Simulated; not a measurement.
Step 1 of the relaxation of Cu vacancy + Ru on the Cu site in fcc Cu, charge 0: positions (Å) and forces (eV/Å). The numbers are results of PBE, PAW (plane waves to 420 eV), not measurements. 6×6×6 shifted k-points, no spin polarisation. The relaxation began from host sites. No random moves were made, so the site's symmetry is held.

```
31
Lattice="7.2600 0.0000 0.0000 0.0000 7.2600 0.0000 0.0000 0.0000 7.2600" Properties=species:S:1:pos:R:3:forces:R:3 pbc="T T T"
Ru     0.0000     1.8150     1.8150    0.0000   -0.3094   -0.3094
Cu     1.8150     0.0000     1.8150   -0.0334   -0.1105   -0.1486
Cu     1.8150     1.8150     0.0000   -0.0334   -0.1486   -0.1105
Cu     0.0000     0.0000     3.6300    0.0000   -0.1640    0.0910
Cu     0.0000     1.8150     5.4450    0.0000   -0.1473    0.1653
Cu     1.8150     0.0000     5.4450   -0.1238    0.0126    0.1287
Cu     1.8150     1.8150     3.6300    0.1321   -0.0098    0.1834
Cu     0.0000     3.6300     0.0000    0.0000    0.0910   -0.1640
Cu     0.0000     5.4450     1.8150    0.0000    0.1653   -0.1473
Cu     1.8150     3.6300     1.8150    0.1321    0.1834   -0.0098
Cu     1.8150     5.4450     0.0000   -0.1238    0.1287    0.0126
Cu     0.0000     3.6300     3.6300    0.0000    0.0380    0.0380
Cu     0.0000     5.4450     5.4450    0.0000    0.0912    0.0912
Cu     1.8150     3.6300     5.4450   -0.0164    0.0102    0.0452
Cu     1.8150     5.4450     3.6300   -0.0164    0.0452    0.0102
Cu     3.6300     0.0000     0.0000    0.0000    0.0035    0.0035
Cu     3.6300     1.8150     1.8150    0.0000   -0.0156   -0.0156
Cu     5.4450     0.0000     1.8150    0.0334   -0.1105   -0.1486
Cu     5.4450     1.8150     0.0000    0.0334   -0.1486   -0.1105
Cu     3.6300     0.0000     3.6300    0.0000    0.0061   -0.0036
Cu     3.6300     1.8150     5.4450    0.0000   -0.0170    0.0206
Cu     5.4450     0.0000     5.4450    0.1238    0.0126    0.1287
Cu     5.4450     1.8150     3.6300   -0.1321   -0.0098    0.1834
Cu     3.6300     3.6300     0.0000    0.0000   -0.0036    0.0061
Cu     3.6300     5.4450     1.8150    0.0000    0.0206   -0.0170
Cu     5.4450     3.6300     1.8150   -0.1321    0.1834   -0.0098
Cu     5.4450     5.4450     0.0000    0.1238    0.1287    0.0126
Cu     3.6300     3.6300     3.6300    0.0000   -0.0062   -0.0062
Cu     3.6300     5.4450     5.4450    0.0000    0.0250    0.0250
Cu     5.4450     3.6300     5.4450    0.0164    0.0102    0.0452
Cu     5.4450     5.4450     3.6300    0.0164    0.0452    0.0102
```

The cell's energy here lies 0.053 eV above the relaxed end, reached after 4 steps.
